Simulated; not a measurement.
DFT, PBE, plane waves, the program's default PAW files: rutile TiO2 (Ti2O4), 6 atoms. Basis and mesh were picked for this test and aren't claimed converged.

```
Quantity                                                Result
-----------------------------  -------------------------------
cell                           4.59, 4.59, 2.96 Å; 90, 90, 90°
task                                                   phonons
k mesh                                                   4×4×4
hamiltonian.xc                                             pbe
kind of files                                              paw
scf.occupations.method                                   fixed
phonons.method                                            dfpt
phonons.qmesh                                            1×1×1
memory maximum (--max-ram)                              200GiB
accuracy                                      medium (default)
basis.precision                                 auto (default)
basis.xc_grid                                      2 (default)
scf.eigensolver.kind                            auto (default)
scf.mixing.algorithm                            auto (default)
scf.mixing.preconditioner                       auto (default)
scf.convergence.dr2_threshold                  1e-11 (default)
scf.lower_state_search                         light (default)
k-points after symmetry                                     30
bands at the start                                          30
electrons                                                   48
plane waves at Γ                                          1217
cutoff (eV)                                                420
FFT grid                                              32×32×20
symmetry operations                                         16
```

Hardware: Arm Neoverse V2, 96 cores on 1 socket, no SMT, 1 L3 cache group; 94 cores' worth of CPU time may be used.

Each time is the median wall time of two to five repeats, run one at a time on the otherwise empty machine; start-up is included. Processes are pinned to neighbouring cores unless said otherwise. Build: release build for Arm (Neoverse V2), one process with threads. Other compilers and libraries give other times. Scratch files lie in a memory file system.

Started as
```bash
OMP_NUM_THREADS=32 DFT_TIMINGS=1 dft run --backend cpu --threads 32 --max-ram 200GiB --events-out run.ndjson --runs-dir run.runs --progress --plain run.yaml
```
(32 threads, hamiltonian.pseudopotentials.kind = paw, hamiltonian.pseudopotentials.source = not set) it takes 2.1 s and 9 SCF iterations (all cycles of the run, searches included).

### Question
Estimate the wall time with hamiltonian.pseudopotentials.kind = nc, hamiltonian.pseudopotentials.source = dft.

### Answer
About 4.9 s (3 runs within 1 %): 2.4× as long. The cutoff isn't held fixed: left to its default, it rises from 420 to 1240 eV with the norm-conserving files, and the plane waves at Γ from 1217 to 6225. The largest move is in responses and set-up outside the phases: 1.7 s to 4.1 s. SCF iterations (all cycles of the run, searches included) go from 9 to 11; applications of H to a band go from 75572 to 88935. The change alters what is computed, so the results aren't set side by side.

Keys are those of the program.
